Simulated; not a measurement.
Gap of an H-capped diamond nanowire along [100], 9 atoms a period besides the caps at several levels, all on one geometry.

Levels: PBE (plane waves to 420 eV, PAW); r2SCAN (plane waves to 500 eV, PAW); the program with HSE06. Unmarked values and the geometry are of the first. Mesh 1×1×10. No spin polarisation. Periodic along z alone, with about 11 Å of vacuum beside it. An idealised model, cut from the bulk lattice. It keeps the symmetry and period of its start, so it need not be a minimum against all distortions. HSE06 ran on a 1×1×5 mesh and at PBE's edge points.

```tsv
level	gap (eV)
PBE	4.49
r2SCAN	5.14
HSE06	(withheld)
```

**Question.** Complete the blanks.

**Answer.** 
- HSE06, gap (eV): 5.52
